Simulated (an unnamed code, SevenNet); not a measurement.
## LaSi2 (I4₁/amd, No. 141): properties by level of theory

```json
[
 {"level (code)": "SevenNet-l3i5", "equilibrium lattice constant a (Å)": "4.335", "lattice parameter c (Å)": "13.874"},
 {"level (code)": "PBE-D3(BJ) (unnamed code)", "equilibrium lattice constant a (Å)": "4.262", "lattice parameter c (Å)": "13.815"},
 {"level (code)": "PBE-D4 (unnamed code)", "equilibrium lattice constant a (Å)": "4.267", "lattice parameter c (Å)": "13.835"},
 {"level (code)": "r²SCAN-D4 (unnamed code)", "equilibrium lattice constant a (Å)": "4.356", "lattice parameter c (Å)": "13.666"},
 {"level (code)": "r²SCAN+rVV10 (unnamed code)", "equilibrium lattice constant a (Å)": "4.358", "lattice parameter c (Å)": "13.679"}
]
```

The unnamed code's density-functional and Hartree–Fock values are scalar-relativistic unless marked +SOC, with PAW data made under PBE.

Computed values are for the static lattice.

The unnamed code is a first-principles code.
